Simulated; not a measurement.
Base system: MoS2 in the 3R-MoS2 type structure (space group R3m, No. 160; layered, stacked along the Cartesian z axis).

```yaml
crystal:
  lattice:
    - [1.55780, 0.89940, 5.78545]
    - [-1.55780, 0.89940, 5.78545]
    - [0.00000, -1.79879, 5.78545]
  atoms:
    - { symbol: Mo, position: [0.00004, 0.00004, 0.00004] }
    - { symbol: S, position: [0.75647, 0.75647, 0.75647] }
    - { symbol: S, position: [0.57679, 0.57679, 0.57679] }
```

Cartesian axes are those of the cell as printed.

The values are results of Kohn–Sham DFT with the PBEsol-D3(BJ) functional, run with PAW and 420 eV plane waves, no spin-orbit coupling, not measurements.

It is then changed as follows: the cell is stretched by 5.69 % along y with no lateral relaxation; the atoms relax in the strained cell.

Predict the stress tensor and what it implies for the stiffness.

Stress of the strained cell less that of the base (GPa, compression positive):
```
  -3.10    0.00    0.00
   0.00  -12.27    0.36
   0.00    0.36   -1.14
```

Then −Δσ_ii/ε with ε = 0.0569 gives secant stiffness values (nonlinear terms included at this strain): C22 ≈ 216 GPa, C12 ≈ 55 GPa and C23 ≈ 20 GPa.

As a check, the harmonic strain energy −½ V₀ Δσ:ε is 35 meV/atom; the computed energy rise is 38 meV/atom.

Stability against distortions was not tested.
